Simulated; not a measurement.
Adsorption energy and surface dipole of Cl on the 1x1 (100) surface of rock-salt ZrC (cut with top plane C + Zr), one in a 2x2 cell, started at the site 'hollow C-C-Zr-Zr', worked from the runs' numbers; total energies count from the potentials' own zero.

Host crystal: rock-salt ZrC, a metal or without a clear band gap (PBE).

Calculation: RPBE, at the PBE geometry (plane waves to 420 eV, PAW).

Set-up: 33 atoms, 7.0 Å thick at the start under the adsorbate (thin: gaps and levels are the slab's own); mesh 4x4x1; 0.1 eV smearing; dipole correction on; single point; on the structure that PBE left under its start's symmetry; no spin, no spin-orbit, no U, no dispersion correction. At the end it is bonded to 2 Zr. In PBE this state lies 0.04 eV over the lowest of the starts that converged ('bridge C-Zr (span 2.4 Å)').

```
quantity                                                            value
----------------------------------------------------------  -------------
slab with the adsorbate                                     -72189.633 eV
clean slab, same cell and mesh                              -71105.023 eV
reference, ½ Cl2(g)                                          -1083.309 eV
area of the cell                                                 44.35 Å²
change of the step from the bottom to the top vacuum level       1.321 eV
```

Q: What is the adsorption energy against this reference?

A: E(slab + adsorbate) − E(slab) − E(reference) = -1.30 eV, so in this state the adsorbate is more stable than in the reference, at a coverage of 2.25 a nm².

Q: What dipole does adsorption add to the slab along the outward normal (Helmholtz relation, ε₀ = 0.005526 e/(V·Å))?

A: p = −ε₀·A·ΔV = -0.324 e·Å = -1.56 D; its negative end points to the vacuum, which raises the vacuum level.
